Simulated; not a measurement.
**Hypothetical CsCl type InP, response to strain**

Consider InP in the CsCl type structure (space group Pm-3m, No. 221; a hypothetical phase, not in the database extracts checked; relaxed with 0.1 eV smearing).

```
CELL_PARAMETERS angstrom
      3.38801     0.00000     0.00000
      0.00000     3.38801     0.00000
      0.00000     0.00000     3.38801
ATOMIC_POSITIONS crystal
  In 0.00000 0.00000 0.00000
  P  0.50000 0.50000 0.50000
```

Cartesian axes are those of the cell as printed.

Strains are applied to the cell and any free atomic positions relax; under biaxial strain the out-of-plane vector relaxes too; under stress the whole cell relaxes.

Calculations: plane-wave PAW DFT at the PBEsol level (unnamed code 420 eV), scalar-relativistic without spin-orbit coupling.

Notes on the quantities. energy relative to the base: free energy F; pressure: mean of the normal stresses, compression positive.

```csv
case,energy relative to the base,space group,pressure,volume per atom
base,0 meV/atom,Pm-3m (No. 221),0.0 GPa,19.44 Å³
"biaxial strain +0.32 %, plane normal [001], relaxed out of plane",0.0 meV/atom,P4/mmm (No. 123),-0.1 GPa,19.46 Å³
"biaxial strain +1.63 %, plane normal [001], relaxed out of plane",+0.4 meV/atom,P4/mmm (No. 123),0.0 GPa,19.47 Å³
isotropic strain −5.19 %,+135 meV/atom,Pm-3m (No. 221),17.6 GPa,16.57 Å³
uniaxial strain ε_yy = +1.17 %,+0.7 meV/atom,P4/mmm (No. 123),-0.8 GPa,19.67 Å³
uniaxial strain ε_yy = +3.41 %,+5.5 meV/atom,P4/mmm (No. 123),-2.3 GPa,20.11 Å³
tensor shear ε_xy = −0.69 %,+0.2 meV/atom,Cmmm (No. 65),0.0 GPa,19.44 Å³
"uniaxial stress, 0.5 GPa compression along z",-1.9 meV/atom,P4/mmm (No. 123),–,19.51 Å³
tensor shear ε_xy = +0.98 %,+0.3 meV/atom,Cmmm (No. 65),0.0 GPa,19.44 Å³
tensor shear ε_yz = +1.11 %,+0.4 meV/atom,Cmmm (No. 65),0.0 GPa,19.44 Å³
```

Under the uniaxial stress the cell left the cubic shape for a strongly tetragonal one (3.56 × 3.56 × 3.08 Å), which lies lower in energy than the unstrained base. The cubic base is thus not the lowest structure along this distortion, and that row is not a small elastic response. Stability under load was not tested beyond the relaxation. The final runs are not spin-polarised.
